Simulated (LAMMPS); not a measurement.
Simulation of a melt made from Ni (fcc), 256 atoms, at 1900 K and 0 GPa, brought to that temperature within a few picoseconds.

Model: MD with a machine-learned potential, pair style snap, file Ni_Zuo_JPCA2020.quadratic.snap (LAMMPS).

- state found = liquid
- density = 7.783 ± 0.007 g/cm³
- volume per atom = 12.52 ± 0.01 Å³
- enthalpy per atom = -5.045 ± 0.003 eV
- first peak of g(r) = 2.40 Å, height 2.7
- coordination number = 13.0 (counted to 3.42 Å)
- most common Ni-Ni-Ni angle = in the 3° bin centred on 55.5° (mean of all 96°)
- self-diffusion coefficient of Ni (not corrected for cell size; error set to 5 % at least) = (4.8 ± 0.2) × 10^-5 cm²/s
- cost = roughly 21 core-minutes

Potential: file Ni_Zuo_JPCA2020.quadratic.snap of the LAMMPS distribution; its header cites Y. Zuo, C. Chen, X, Li, Z. Deng, Y. Chen, J. Behler, G. Csányi, A. V. Shapeev, A. P. Thompson, M. A. Wood, S. P. Ong, "Performance and Cost Assessment of Machine Learning Interatomic Potentials" J. Phys. Chem. A 124, 4, 731-745 (2020).

States go by the mean squared displacement: a species diffuses where it passes 1.5 Å², still rises and gives D over 1e-6 cm²/s; a crystal has left its structure where atoms lie 0.35 Å off their sites on average or a cubic box changes its shape by 3 %.

Errors shown are sampling errors alone.
